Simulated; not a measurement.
Structures of equal composition on the (100) surface of rock-salt TiC: Al on all Ti sites of the second plane; Al on all Ti sites of the top plane. The slabs share one bottom face, and each structure is named by its start. These are constructed structures in small cells; real faces may alloy, dewet or reconstruct in larger ones, and not all known structures of the face are among them. Slabs of about 10 Å with all that they carry, Fermi-Dirac smearing of 0.1 eV. Bottom of the slabs: a bare face, its two planes held. Relaxed from the named starts with such symmetry as they have, on meshes of like density; energies extrapolated to zero smearing; no spin-orbit coupling, no U. Spin-polarised runs, if any, are marked in brackets, and their order is one that fits the cell; the others ran without spin.

Host crystal: rock-salt TiC, a metal or without a clear band gap (PBE).

Level of theory: r2SCAN, at the PBE geometry (plane waves to 500 eV, PAW).

Question: Rank these by energy per 1x1 cell (lowest first), as r2SCAN, at the PBE geometry gives it.

Answer: Al on all Ti sites of the top plane (0.000 eV), Al on all Ti sites of the second plane (0.338 eV)
